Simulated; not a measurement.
A geometry from early in the relaxation of a constructed model of the (111)B surface of 3C silicon carbide, C-terminated, (√3x√3)R30° Si adatom at T4 (bottom of the slab: 3 H on 3 bottom sites).

```xyz
28
Lattice="4.6457 2.6822 0.0000 -4.6457 2.6822 0.0000 0.0000 0.0000 27.5000" Properties=species:S:1:pos:R:3 pbc="T T T"
Si    -1.5486     0.8941     9.5368
Si     1.5486     0.8941     9.5368
Si     0.0000     3.5763     9.5368
C     -3.0971     1.7881    10.1690
C      0.0000     1.7881    10.1690
C      3.0971     1.7881    10.1690
Si    -3.0971     1.7881    12.0656
Si     0.0000     1.7881    12.0656
Si     3.0971     1.7881    12.0656
C      0.0000     0.0000    12.6978
C     -1.5486     2.6822    12.6978
C      1.5486     2.6822    12.6978
Si     0.0000     0.0000    14.5944
Si    -1.5486     2.6822    14.5944
Si     1.5486     2.6822    14.5944
C     -1.5486     0.8941    15.2266
C      1.5486     0.8941    15.2266
C      0.0000     3.5763    15.2266
Si    -1.5486     0.8941    17.1232
Si     1.5486     0.8941    17.1232
Si     0.0000     3.5763    17.1232
C     -3.0971     1.7881    17.7554
C      0.0000     1.7881    17.7554
C      3.0971     1.7881    17.7554
H     -1.5486     0.8941     8.0568
H      1.5486     0.8941     8.0568
H      0.0000     3.5763     8.0568
Si    -1.5486     0.8941    19.4432
```

Set-up: 28 atoms, 11.4 Å thick at the start with caps and adatoms (thin: gaps and levels are the slab's own); mesh 6x6x1; 0.025 eV smearing; dipole correction on; one frame; start symmetry kept, larger cells not searched; spin-polarised, no spin-orbit, no U.

Task: Which of the free atoms feel forces over three tenths of the largest in PBE, and what are they? Held atoms (counted from 1): 1, 2, 3, 4, 5, 6.

Result: 

```json
[
 {"atom": "Si20", "Fx (eV/Å)": "0.00", "Fy": "0.00", "Fz": "2.24"},
 {"atom": "Si21", "Fx (eV/Å)": "0.00", "Fy": "0.00", "Fz": "2.24"},
 {"atom": "Si28", "Fx (eV/Å)": "0.00", "Fy": "0.00", "Fz": "-1.61"},
 {"atom": "C22", "Fx (eV/Å)": "1.27", "Fy": "-0.73", "Fz": "-0.21"},
 {"atom": "C23", "Fx (eV/Å)": "-1.27", "Fy": "-0.73", "Fz": "-0.21"},
 {"atom": "C24", "Fx (eV/Å)": "0.00", "Fy": "1.46", "Fz": "-0.21"},
 {"atom": "Si19", "Fx (eV/Å)": "0.00", "Fy": "0.00", "Fz": "-1.34"},
 {"atom": "C16", "Fx (eV/Å)": "0.00", "Fy": "0.00", "Fz": "-0.87"}
]
```
